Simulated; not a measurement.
**tetragonal HfO2 (1 1 0) on alpha cristobalite (0 0 1), 1 Zn on Hf sites and one O taken out at each interface, 2 anions of the cut taken off so that formal charges cancel (film strained to the substrate, faces as cut)**

A periodic stack without vacuum, tetragonal HfO2 (1 1 0) on alpha cristobalite (0 0 1), 1 Zn on Hf sites and one O taken out at each interface, 2 anions of the cut taken off so that formal charges cancel (film strained to the substrate, faces as cut): substrate slab Si8O14, film Zn2Hf6O16, surface cells [[0, 1], [-1, 0]] and [[0, -1], [1, 0]], film strained by -3.4 and -0.3 %, faces Si/Si and O/O as cut (like faces can put a slab off its formula).

The start was prepared with a machine-learned potential, and the result is one local minimum, with the in-plane cell held and forces under 0.04 eV/Å; the film can end far from its bulk form.

Calculation: PBE (plane waves to 420 eV, PAW). No spin–orbit coupling; the runs are not spin-polarised; PBE gaps are too small against experiment. Its k-point mesh 5×5×1, Fermi–Dirac width 0.05 eV.

* **interface area**: 25.8 Å²
* **period**: 25.18 Å
* **gaps between the outermost planes at the two interfaces**: 0.70 and 0.75 Å
* **O–Si contacts across the interfaces within 1.22 times the sum of covalent radii**: 4, mean 1.65 Å
* **Hf–Si contacts across the interfaces within 1.22 times the sum of covalent radii**: 2, mean 3.10 Å

```yaml
crystal:
  lattice:
    - [5.08216, -0.00322, 0.09755]
    - [-0.00092, 5.07971, 0.19882]
    - [3.03598, -1.51330, 25.20800]
  atoms:
    - { symbol: Si, position: [0.24932, 0.49981, 0.16098] }
    - { symbol: Si, position: [0.80072, 0.96098, 0.01755] }
    - { symbol: Si, position: [0.79593, 0.47658, 0.08871] }
    - { symbol: Si, position: [0.19524, 0.00568, 0.23373] }
    - { symbol: O, position: [0.13451, 0.75589, 0.19615] }
    - { symbol: O, position: [0.52905, 0.58253, 0.12588] }
    - { symbol: O, position: [0.90932, 0.70958, 0.04792] }
    - { symbol: O, position: [0.03063, 0.40570, 0.12343] }
    - { symbol: O, position: [0.30474, 0.25597, 0.19832] }
    - { symbol: O, position: [0.71431, 0.20961, 0.05803] }
    - { symbol: Si, position: [0.03491, 0.52338, 0.45188] }
    - { symbol: Si, position: [0.64329, 0.01035, 0.30659] }
    - { symbol: Si, position: [0.58470, 0.51872, 0.37940] }
    - { symbol: Si, position: [0.04401, 0.01568, 0.52279] }
    - { symbol: O, position: [0.92353, 0.77759, 0.48889] }
    - { symbol: O, position: [0.30453, 0.60906, 0.41390] }
    - { symbol: O, position: [0.70053, 0.76507, 0.34347] }
    - { symbol: O, position: [0.80292, 0.43496, 0.41715] }
    - { symbol: O, position: [0.92064, 0.09068, 0.27071] }
    - { symbol: O, position: [0.10829, 0.27231, 0.48605] }
    - { symbol: O, position: [0.42192, 0.92023, 0.26936] }
    - { symbol: O, position: [0.53026, 0.26544, 0.34226] }
    - { symbol: Zn, position: [0.69504, 0.38636, 0.62678] }
    - { symbol: Hf, position: [0.14053, 0.95183, 0.62763] }
    - { symbol: O, position: [0.85261, 0.10703, 0.57838] }
    - { symbol: O, position: [0.28803, 0.89289, 0.55074] }
    - { symbol: Hf, position: [0.13012, 0.45258, 0.71444] }
    - { symbol: Hf, position: [0.61318, 0.90649, 0.72991] }
    - { symbol: O, position: [0.34818, 0.76989, 0.68170] }
    - { symbol: O, position: [0.33138, 0.28807, 0.64269] }
    - { symbol: O, position: [0.87068, 0.66686, 0.66029] }
    - { symbol: O, position: [0.87088, 0.16279, 0.68817] }
    - { symbol: Hf, position: [0.47969, 0.38501, 0.82809] }
    - { symbol: Hf, position: [0.97848, 0.84577, 0.82911] }
    - { symbol: O, position: [0.81430, 0.62018, 0.76653] }
    - { symbol: O, position: [0.75832, 0.11620, 0.79653] }
    - { symbol: O, position: [0.30090, 0.67601, 0.78409] }
    - { symbol: O, position: [0.33727, 0.19999, 0.75476] }
    - { symbol: Zn, position: [0.92722, 0.34765, 0.92251] }
    - { symbol: Hf, position: [0.38034, 0.91560, 0.92442] }
    - { symbol: O, position: [0.18832, 0.12884, 0.86252] }
    - { symbol: O, position: [0.63787, 0.70160, 0.86810] }
    - { symbol: O, position: [0.59937, 0.23126, 0.90262] }
    - { symbol: O, position: [0.55797, 0.85217, 0.98793] }
    - { symbol: O, position: [0.13407, 0.63534, 0.89266] }
    - { symbol: O, position: [0.03863, 0.07552, 0.97274] }
```
